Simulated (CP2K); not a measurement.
CP2K run on HgI (P1, 4 atoms in the cell): self-consistent single point.

Computed with CP2K 2026.2 with LDA (Pade form), GPW, DZVP-MOLOPT-SR-GTH basis, GTH-PADE potentials (GTH_POTENTIALS).

The change in words: atoms moved at random. Reference geometry:
```yaml
crystal:
  lattice:
    - [6.89186, 0.00000, 0.00000]
    - [3.16147, 6.12396, 0.00000]
    - [-5.02667, -3.06198, 3.58534]
  atoms:
    - { symbol: Hg, position: [0.88844, 0.88844, 0.00000] }
    - { symbol: Hg, position: [0.11156, 0.11156, 0.00000] }
    - { symbol: I, position: [0.65442, 0.65442, 0.00000] }
    - { symbol: I, position: [0.34558, 0.34558, 0.00000] }
```

Reference input (self-consistent single point, DFT LDA (Pade form), GPW, DZVP-MOLOPT-SR-GTH basis, GTH-PADE potentials (GTH_POTENTIALS)): CUTOFF = 500 Ry; REL_CUTOFF = 60 Ry; SMEAR/METHOD = FERMI_DIRAC; ELECTRONIC_TEMPERATURE = 232.09 K; KPOINTS/SCHEME = MONKHORST-PACK 5 5 5; XC_FUNCTIONAL = PADE; Hg/BASIS_SET = DZVP-MOLOPT-SR-GTH-q12; Hg/POTENTIAL = GTH-PADE-q12; I/BASIS_SET = DZVP-MOLOPT-SR-GTH-q7; I/POTENTIAL = GTH-PADE-q7; METHOD = GPW; EPS_DEFAULT = 1e-10. This run's input differs from it in these lines:

```diff
@@ -68,6 +68,6 @@
     &COORD
-      Hg       8.93178495     5.44077191     0.00000000
-      Hg       1.12155005     0.68318909     0.00000000
-      I        6.57910349     4.00764256     0.00000000
-      I        3.47423151     2.11631844     0.00000000
+      Hg       8.90662454     5.43635653    -0.00504099
+      Hg       1.16209571     0.68829034    -0.05049597
+      I        6.50496766     4.00590029     0.01594402
+      I        3.53298209     2.11737483     0.03959294
     &END COORD
```

The program printed (abridged):

```
 SCF WAVEFUNCTION OPTIMIZATION

  Step     Update method      Time    Convergence         Total energy    Change
     1 NoMix/Diag. 0.20E+00      -     0.79781571      -105.5769678316 -1.06E+02
     2 Broy./Diag. 0.20E+00      -     0.02374651      -106.7093716156 -1.13E+00
     3 Broy./Diag. 0.20E+00      -     0.07600821      -105.9924776619  7.17E-01
     4 Broy./Diag. 0.20E+00      -     0.00874833      -105.4361281878  5.56E-01
     5 Broy./Diag. 0.20E+00      -     0.00641142      -105.4423082653 -6.18E-03
     6 Broy./Diag. 0.20E+00      -     0.00152887      -105.4743817186 -3.21E-02
   [... 10 lines left out ...]
    17 Broy./Diag. 0.20E+00      -     0.00000015      -105.4448185398  2.57E-06
    18 Broy./Diag. 0.20E+00      -     0.00000012      -105.4448181358  4.04E-07
    19 Broy./Diag. 0.20E+00      -     0.00000011      -105.4448186830 -5.47E-07
    20 Broy./Diag. 0.20E+00      -     6.8259E-09      -105.4448187293 -4.63E-08
  *** SCF run converged in    20 steps ***

  Overlap energy of the core charge distribution:               0.00000000988003
  Self energy of the core charge distribution:               -191.89869387775661
  Core Hamiltonian energy:                                     53.01446021671635
  Hartree energy:                                              49.53698149840209
  Exchange-correlation energy:                                -16.09756657654156
  Electronic entropic energy:                                  -0.00000000000000
  Fermi energy:                                                 0.09384378369258

  Total energy:                                              -105.44481872929970
  Total energy (extrapolated to T->0):                       -105.44481872929970

                     Mulliken Population Analysis

   [... lines left out ...]

 STRESS| Analytical stress tensor [bar]
 STRESS|                        x                   y                   z
 STRESS|      x       -3.33571178935E+04  -6.20298765418E+03   8.81039978774E+01
 STRESS|      y       -6.20298765418E+03  -2.43977049667E+04   1.13629723102E+02
 STRESS|      z        8.81039978774E+01   1.13629723102E+02  -2.14689327912E+04
 STRESS| 1/3 Trace                                            -2.64079185505E+04
```

The run converged in 20 iterations. Against the reference run the free energy goes up by 5.9 meV/atom, the pressure goes from -2.09 to -2.64 GPa, the largest force goes from 0.010 to 0.345 eV/Å and the gap on the mesh goes from 1.759 to 1.518 eV.

The starting cell comes from a database of computed structures (which also holds hypothetical and non-ambient phases and stackings), without a prior relaxation at this level. For this run, on top of that: atoms moved at random. Spin-orbit coupling is off. Values carry the incompleteness of an atom-centred basis.

Cost on one core of a shared machine: roughly 60 s.
